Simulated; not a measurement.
DFT, LDA, plane waves, the program's default PAW files, spin-polarised: CeMg2, supercell, atoms displaced (from the phase in space group 227, mp-21419) (Mg8Ce4), 12 atoms, spin-polarised from a ferromagnetic start (1 μB on Ce). Basis and mesh were picked for this test and aren't claimed converged.

```json
{
  "cell": "6.10, 12.20, 6.10 Å; 60, 60, 60°",
  "distance_to_the_nearest_atom": "2.99 to 3.55 Å",
  "task": "single point",
  "k mesh": "4×2×4",
  "hamiltonian.xc": "lda",
  "kind_of_files": "paw",
  "scf.occupations.method": "fermi_dirac",
  "scf.occupations.width": "0.2 eV",
  "output.forces": "true",
  "magnetization.spin_polarized": "true",
  "binding of workers (--pin)": "off",
  "k-point pools (--kpoint-pools)": "1",
  "memory maximum (--max-ram)": "8GiB",
  "accuracy": "medium (default)",
  "basis.precision": "auto (default)",
  "basis.xc_grid": "1 (default)",
  "scf.eigensolver.kind": "auto (default)",
  "scf.convergence.dr2_threshold": "1e-07 (default)",
  "scf.lower_state_search": "light (default)",
  "k-points after symmetry (for each spin)": "20",
  "bands_at_the_start": "100",
  "electrons": "128",
  "plane waves at Γ": "6261",
  "cutoff (eV)": "420",
  "FFT grid": "45×90×45",
  "symmetry_operations": "1"
}
```

One run each.

All on 4 threads. Base settings, kept where nothing else is said: scf.mixing.algorithm = auto (default), scf.mixing.preconditioner = auto (default) (scf.mixing.beta, scf.mixing.ndim not set). The settings tried:
- scf.mixing.algorithm = broyden, scf.mixing.preconditioner = none
- scf.mixing.algorithm = anderson, scf.mixing.ndim = 4
- scf.mixing.algorithm = broyden, scf.mixing.beta = 0.3
- scf.mixing.preconditioner = kerker
- the base settings
- scf.mixing.algorithm = broyden, scf.mixing.beta = 0.1
- scf.mixing.preconditioner = local_kerker
- scf.mixing.algorithm = broyden
- scf.mixing.algorithm = broyden, scf.mixing.beta = 1
- scf.mixing.algorithm = msr1
- scf.mixing.algorithm = broyden, scf.mixing.preconditioner = kerker
- scf.mixing.algorithm = anderson, scf.mixing.ndim = 1
- scf.mixing.preconditioner = none
- scf.mixing.preconditioner = ldos
- scf.mixing.preconditioner = kerker_dos
- scf.mixing.algorithm = broyden, scf.mixing.beta = 0.7
- scf.mixing.algorithm = anderson

Which settings need the fewest SCF iterations, which the most, and do any fail to converge?

Fewest SCF iterations, with those close behind: scf.mixing.preconditioner = ldos (13); scf.mixing.algorithm = broyden, scf.mixing.beta = 1 (14); the base settings (16); scf.mixing.algorithm = msr1 (16); scf.mixing.preconditioner = kerker (16). Most among those that reach the base run's result: scf.mixing.algorithm = anderson, scf.mixing.ndim = 1 (76). All converged. In the base run the program took: scf.mixing.algorithm MSR1, scf.eigensolver.kind band_cg, --slots 4. Converged to the base run's state with all spins reversed, which is physically equivalent: scf.mixing.algorithm = broyden, scf.mixing.beta = 0.1 (differences from the base run: energy under 0.001 meV/atom, forces (largest component) 0.010 meV/Å, magnetization 0.59 μB/atom, absolute magnetization under 0.001 μB/atom).

```
setting                                                             SCF iterations  applications of H to a band                                  end
------------------------------------------------------------------  --------------  ---------------------------  -----------------------------------
scf.mixing.preconditioner = ldos                                                13                       100405                            converged
scf.mixing.algorithm = broyden, scf.mixing.beta = 1                             14                       124350     converged, no check of stability
the base settings                                                               16                       135374                            converged
scf.mixing.algorithm = msr1                                                     16                       135374                            converged
scf.mixing.preconditioner = kerker                                              16                       135374                            converged
scf.mixing.algorithm = broyden, scf.mixing.beta = 0.7                           17                       131125     converged, no check of stability
scf.mixing.preconditioner = local_kerker                                        19                       141136                            converged
scf.mixing.preconditioner = kerker_dos                                          20                       160083                            converged
scf.mixing.algorithm = broyden                                                  22                       173409     converged, no check of stability
scf.mixing.algorithm = anderson                                                 22                       174138     converged, no check of stability
scf.mixing.algorithm = broyden, scf.mixing.preconditioner = kerker              22                       173409     converged, no check of stability
scf.mixing.algorithm = broyden, scf.mixing.beta = 0.3                           22                       173409     converged, no check of stability
scf.mixing.algorithm = anderson, scf.mixing.ndim = 4                            23                       170691     converged, no check of stability
scf.mixing.algorithm = broyden, scf.mixing.preconditioner = none                29                       222689     converged, no check of stability
scf.mixing.preconditioner = none                                                34                       247606                            converged
scf.mixing.algorithm = broyden, scf.mixing.beta = 0.1                           38                       290337  spin-flipped, no check of stability
scf.mixing.algorithm = anderson, scf.mixing.ndim = 1                            76                       359667     converged, no check of stability
```

8 planned settings were not run, for want of time.

Keys are those of the program.
